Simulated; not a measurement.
Seebeck coefficient (μV/K, mean over directions) of n-type LiC (Immm) against carrier density, PBEsol, rigid bands. Computed gap 3.16 eV; densities at which minority carriers matter at this gap, or further valleys turn the trend, are left out. Conductivity mass 0.58 mₑ (harmonic mean over directions), N_c = 1.3e19 cm⁻³ at 300 K.

```
electron density       300 K       500 K
----------------  ----------  ----------
1e16 cm⁻³               -834  (withheld)
1e17 cm⁻³               -636  (withheld)
1e18 cm⁻³         (withheld)        -528
3e18 cm⁻³               -344        -434
1e19 cm⁻³               -245        -334
3e19 cm⁻³               -162        -248
1e20 cm⁻³                -97        -176
3e20 cm⁻³                -90        -142
1e21 cm⁻³                -64        -100
```

Q: What belongs in the gaps?

A: 
- 1e16 cm⁻³, 500 K: -924
- 1e17 cm⁻³, 500 K: -726
- 1e18 cm⁻³, 300 K: -438

Rigid bands with a gap fixed in temperature, one relaxation time for all states, no polarons or phonon drag, and whether or not such doping can be reached. Spin-orbit coupling is left out.

Formula and space group known from diffraction (Crystallography Open Database), not checked to be the room-temperature form: LiC (Immm).
